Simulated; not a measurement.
Consider MoTe2 in the 2H-MoS2 type structure (space group P6_3/mmc, No. 194; a = 3.4967 Å, c = 13.6973 Å; layered, stacked along the Cartesian z axis).

(Cell as relaxed with PBE-D3(BJ).)

Levels (PAW, earlier PAW set): PBE-D3(BJ) (420 eV, scalar-relativistic without spin-orbit coupling); r2SCAN+rVV10 (500 eV, without spin-orbit coupling).

Each level relaxes its own structure.

| base | PBE-D3(BJ) | r2SCAN+rVV10 |
|---|---|---|
| volume per atom | 24.17 Å³ | 25.68 Å³ |
| lattice parameter a | 3.497 Å | 3.542 Å |
| band gap | 0.60 eV | 0.87 eV |

Perturbation: the layers are restacked (two layers a cell, second turned by 180° and shifted by a/√3 so that the facing Te atoms of neighbouring layers sit directly atop each other, start P6_3/mmc, still P6_3/mmc after relaxation; a/√3 is a third of the long diagonal of a hexagonal layer's cell, and shifts in brackets are in units of the in-plane vectors) and relaxed.

| quantity | PBE-D3(BJ) | r2SCAN+rVV10 |
|---|---|---|
| gap character (in this cell's own zone, which can be folded) | indirect, H → K–Γ (44 % along) | ? |
| lattice parameter a | 3.496 Å | ? |
| shift of the gap caused by the change | +0.33 eV | ? |
| band gap | 0.93 eV | ? |
| energy relative to the base (σ→0) | +52 meV/atom | ? |

### Question
What does r2SCAN+rVV10 give?

### Answer

- gap character (in this cell's own zone, which can be folded), r2SCAN+rVV10: indirect, H → K–Γ (40 % along)
- lattice parameter a, r2SCAN+rVV10: 3.537 Å
- shift of the gap caused by the change, r2SCAN+rVV10: +0.27 eV
- band gap, r2SCAN+rVV10: 1.14 eV
- energy relative to the base (σ→0), r2SCAN+rVV10: +33 meV/atom

PBE-D3(BJ)'s lattice parameter a lies 0.0415 Å below r2SCAN+rVV10's (1.2 %); PBE-D3(BJ)'s shift of the gap caused by the change lies 0.06 eV above r2SCAN+rVV10's; PBE-D3(BJ)'s band gap lies 0.21 eV below r2SCAN+rVV10's; PBE-D3(BJ)'s energy relative to the base lies 19 meV/atom above r2SCAN+rVV10's; the two agree on the gap character. Neither level is exact; r2SCAN+rVV10 is the comparison here, not a measurement.

Spin-orbit coupling, missing from the scalar runs, can matter with Te. Stability against distortions was not tested. The program warned that a D3 coordination switch lies within reach, so dispersion energies are less smooth here.
